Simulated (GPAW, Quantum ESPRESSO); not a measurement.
A GPAW input for a self-consistent single point of SrP2Ru2 (I4/mmm, 5 atoms in the cell) (DFT PBEsol, plane waves, GPAW PAW datasets PBEsol (made by gpaw-setup)):

```python
from ase import Atoms
from ase.units import GPa
from gpaw import GPAW, PW

atoms = Atoms(['Sr', 'P', 'P', 'Ru', 'Ru'],
              cell=[[-1.974984, 1.974984, 5.578425],
                    [1.974984, -1.974984, 5.578425],
                    [1.974984, 1.974984, -5.578425]],
              scaled_positions=[[0.000000, 0.000000, 0.000000],
                                [0.650760, 0.650760, 0.000000],
                                [0.349240, 0.349240, 0.000000],
                                [0.250000, 0.750000, 0.500000],
                                [0.750000, 0.250000, 0.500000]],
              pbc=True)

calc = GPAW(mode=PW(550),
            xc='PBEsol',
            kpts=(7, 7, 7),
            occupations={'name': 'methfessel-paxton', 'width': 0.1, 'order': 0},
            nbands=-13,
            convergence={'density': 1e-05},
            symmetry={'symmorphic': False, 'tolerance': 0.0005},
            maxiter=150,
            txt='-')

atoms.calc = calc

energy = atoms.get_potential_energy()
print('Energy (eV):', round(energy, 6))
forces = atoms.get_forces()
print('Forces (eV/Ang):')
print(forces.round(5))
stress = atoms.get_stress()
print('Stress (GPa, Voigt):', (stress / GPa).round(4))
```

Translate this input to Quantum ESPRESSO.

One input that does it (others would too):

```fortran
&control
    calculation = 'scf'
    prefix = 'run'
    outdir = './tmp/'
    pseudo_dir = './'
    verbosity = 'high'
    tprnfor = .true.
    tstress = .true.
/
&system
    ibrav = 0
    nat = 5
    ntyp = 3
    ecutwfc = 40
    ecutrho = 320
    occupations = 'smearing'
    smearing = 'gauss'
    degauss = 0.0073499
/
&electrons
    conv_thr = 1.0d-10
    mixing_beta = 0.7
/
ATOMIC_SPECIES
Sr    87.6200  sr_pbesol_v1.uspp.F.UPF
P     30.9738  p_pbesol_v1.5.uspp.F.UPF
Ru   101.0700  ru_pbesol_v1.2.uspp.F.UPF
ATOMIC_POSITIONS angstrom
Sr    0.0000000000    0.0000000000    0.0000000000
P     0.0000000000    0.0000000000    7.2604317060
P     0.0000000000    0.0000000000    3.8964182940
Ru    1.9749840000    0.0000000000    2.7892125000
Ru    0.0000000000    1.9749840000    2.7892125000
K_POINTS automatic
7 7 7  0 0 0
CELL_PARAMETERS angstrom
  -1.9749840000     1.9749840000     5.5784250000
   1.9749840000    -1.9749840000     5.5784250000
   1.9749840000     1.9749840000    -5.5784250000
```

Basis, cutoffs, solver keys and any potentials are the target program's own. This input uses DFT, PBEsol, plane waves, GBRV 1.5 ultrasoft (PBESOL) pseudopotentials.

The starting cell comes from a database of computed structures (which also holds hypothetical and non-ambient phases and stackings), without a prior relaxation at this level. For this run, on top of that: lattice scaled by 0.98.
